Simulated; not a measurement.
The starting structures come from a database of crystals and need not be the phases stable at ambient conditions.

# Curie temperature of Co (Fm-3m, fcc (Cu type), 1 atom a cell, 10.8 Å³ an atom, -9 GPa at this level) from its couplings

The numbers are results of PBEsol (plane waves, PAW), not measurements.

The ferromagnetic order is imposed; it is stable against small rotations but was not shown to be the lowest.

Couplings at constrained moments on a 18×18×18 mesh. Fermi-Dirac width 0.1 eV. Tables hold the largest couplings alone.

Convention: E = −Σ J_ij e_i·e_j over ordered pairs i ≠ j of unit vectors, so each pair counts twice and J > 0 favours parallel moments.

| site | partner | distance (Å) | neighbours | J (meV) |
|---|---|---|---|---|
| Co1 | Co1 | 2.48 | 12 | 17.9 |
| Co1 | Co1 | 3.51 | 6 | 1.01 |
| Co1 | Co1 | 4.30 | 24 | 1.51 |
| Co1 | Co1 | 4.97 | 12 | -3.03 |
| Co1 | Co1 | 5.55 | 24 | 0.51 |
| Co1 | Co1 | 6.09 | 8 | 0.70 |
| Co1 | Co1 | 7.45 | 12 | 0.60 |

The sum over all neighbours within the mesh's period is J₀ = 228.8 meV.

**Question.** Give the mean-field Curie temperature for classical moments, and say how the Tyablikov value compares.

**Answer.** k_B T = (2/3) J₀, T = 2 × 228.8 meV / (3 × 0.08617 meV/K) = 1770 K. Tyablikov's decoupling gives 1300 K, 75 % of it.
